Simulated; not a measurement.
**SnO: response to strain**

The reference is SnO in the litharge type structure (space group P4/nmm, No. 129; layered, stacked along the Cartesian z axis).

```
SnO
1.0
    3.83618     0.00000     0.00000
    0.00000     3.83618     0.00000
    0.00000     0.00000     4.75736
Sn O
2 2
Cartesian
  1.91809   0.00000   1.15809
  0.00000   1.91809   3.59927
  0.00000   0.00000   0.00000
  1.91809   1.91809   0.00000
```

Cartesian axes are those of the cell as printed.

Strains are applied to the cell and any free atomic positions relax; under biaxial strain the out-of-plane vector relaxes too.

Computed with PBE-D3(BJ), PAW, 420 eV (scalar-relativistic without spin-orbit coupling), earlier PAW set.

Notes on the quantities. pressure: mean of the normal stresses, compression positive.

```tsv
variant	shortest interatomic distance	pressure	space group
base	224.1 pm	0.0 GPa	P4/nmm (No. 129)
biaxial strain +0.28 %, plane normal [001], relaxed out of plane	224.3 pm	-0.3 GPa	P4/nmm (No. 129)
biaxial strain +2.70 %, plane normal [001], relaxed out of plane	___	___	P4/nmm (No. 129)
isotropic strain +3.43 %	228.0 pm	-4.0 GPa	P4/nmm (No. 129)
uniaxial strain ε_yy = +1.24 %	224.3 pm	-0.8 GPa	Pmmn (No. 59)
uniaxial strain ε_zz = −5.98 %	223.3 pm	2.0 GPa	P4/nmm (No. 129)
```

Complete the table.


- biaxial strain +2.70 %, plane normal [001], relaxed out of plane, shortest interatomic distance: 226.7 pm
- biaxial strain +2.70 %, plane normal [001], relaxed out of plane, pressure: -2.7 GPa

Whether these cells are dynamically stable was not tested. The final runs are not spin-polarised.
